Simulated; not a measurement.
# What non-magnetic does to MnIr

Base system: MnIr (space group P4/mmm, No. 123; a = 2.623 Å, c = 3.614 Å; ferromagnetic).

One thing is altered: spin polarisation is switched off and the cell is relaxed again.

Level of theory: PBEsol, PAW, 420 eV (no spin-orbit coupling). k-mesh 18×18×13 (Γ-centred); smearing 0.05 eV (Fermi–Dirac).

| quantity | base | changed | shift |
|---|---|---|---|
| volume per atom | 12.43 Å³ | 12.29 Å³ | -0.14 Å³ |
| lattice parameter a | 2.623 Å | 2.615 Å | -0.0075 Å |
| c/a ratio | 1.378 | 1.374 | -0.004 |
| space group (of the atoms, moments ignored) | P4/mmm (No. 123) | P4/mmm (No. 123) | – |
| shortest interatomic distance | 2.589 Å | 2.579 Å | -0.0107 Å |
| energy relative to the base (σ→0) | 0.00 eV/atom | +0.02 eV/atom | +0.02 eV/atom |
| band gap | zero | zero | – |

Final structure:

```xyz
2
Lattice="2.6152 0.0000 0.0000 0.0000 2.6152 0.0000 0.0000 0.0000 3.5942" Properties=species:S:1:pos:R:3 pbc="T T T"
Mn     1.3076     1.3076     1.7971
Ir     0.0000     0.0000     0.0000
```

Cost of the whole job for the changed cell (relaxation, final SCF and bands): around 70 core-seconds (rough).

Real MnIr is an antiferromagnet. That order was not run here, so the shifts compare a ferromagnetic state with a non-magnetic one, and neither stands for the real material's ground state. Whether these cells are dynamically stable was not tested. Spin-polarised in the final run: base; the other runs are not.
